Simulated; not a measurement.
**Li on the Pb site (Li_Pb) in rock-salt PbS**

All values below come from PBE, PAW (plane waves to 420 eV). The supercell holds 64 host sites (2×2×2 repeats of a cell of 8 atoms), with a 2×2×2 shifted k-point sampling for the final energies. Site at the start: the Pb site. Charged cells carry a point-charge image correction with potential alignment at far atoms. Dielectric constants: PBE linear response of the host. Host gap at this level: 0.49 eV. A cell of this size leaves errors of a few tenths of an eV.  Spin–orbit coupling is left out, which matters for these heavy elements. Each state is the lowest found from its start.

Formation energies E_f are given with the Fermi level at the valence-band maximum. Chemical conditions: Pb-rich (Δμ(Pb) = 0.00 eV, Δμ(Li) = -1.49 eV, bounded by Li2S (Fm-3m); only phases computed here count, gases as isolated molecules at 0 K); S-rich (Δμ(Pb) = -1.11 eV, Δμ(Li) = -2.04 eV, bounded by Li2S (Fm-3m); only phases computed here count, gases as isolated molecules at 0 K). Reference phases: Li: bcc Li, Pb: fcc Pb.

Charges with a result: +1, 0, −1. Others weren't obtained, and one of them could lie lower, also by skipping a charge.

```
charge         moment (μB)  point group  largest move off a lattice site (Å)  image correction with alignment (eV)  E_f, Pb-rich (eV)  E_f, S-rich (eV)
------  ------------------  -----------  -----------------------------------  ------------------------------------  -----------------  ----------------
+1*     not spin-polarised            –                                 0.57                                     –                  –                 –
0*                quenched            –                                 0.59                                     –                  –                 –
−1      not spin-polarised          C3v                                 0.58                                  0.22               0.87              0.31
```

* At this level the carrier isn't localised at the defect: at charge +1 holes occupy the valence band; at charge 0 holes occupy the valence band. Such a state is shallow or no state of the defect, and this cell gives it no level.

Point groups are those of the whole cell at tolerances of 0.03 and 0.1 Å ("near" where only the looser one holds); none is given for unsettled states.

Starting moments that weren't kept: charge 0 began with 1 μB and ended with 0.0.

All states together cost very roughly 100 core-minutes.
